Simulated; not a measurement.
# Point defect V_Zr+V_S in monolayer 1T ZrS2

Calculation: PBE, PAW (plane waves to 420 eV). The supercell holds 48 host sites (4×4×1 repeats of a cell of 3 atoms), with a 3×3×1 Γ-centred k-point sampling for the final energies. Sites at the start: the Zr site; S 2.57 Å away. These values are not converged in cell size to better than tenths of an eV.  Spin–orbit coupling is left out. Each state is the lowest found from its start.

Formation energies E_f are those of the neutral cell. Chemical conditions: S-richest allowed (Δμ(S) = -0.26 eV, Δμ(Zr) = -4.19 eV, bounded by ZrS3 (P2_1/m); only phases computed here count, gases as isolated molecules at 0 K); Zr-rich (Δμ(S) = -2.35 eV, Δμ(Zr) = 0.00 eV; only phases computed here count, gases as isolated molecules at 0 K). Reference phases: S: S8 molecule in a box, Zr: hcp Zr.

The name describes the start.

```tsv
charge	moment (μB)	point group	largest move off a lattice site (Å)	E_f, S-richest allowed (eV)	E_f, Zr-rich (eV)	above the lowest spin state (eV)
0	not spin-polarised	C1	1.00	2.93	5.02	0.00
0	2.0	–	0.45	4.13	6.23	1.20
```

Point groups are those of the whole cell at tolerances of 0.03 and 0.1 Å ("near" where only the looser one holds); none is given for unsettled states.

All states together cost very roughly 6 core-hours.
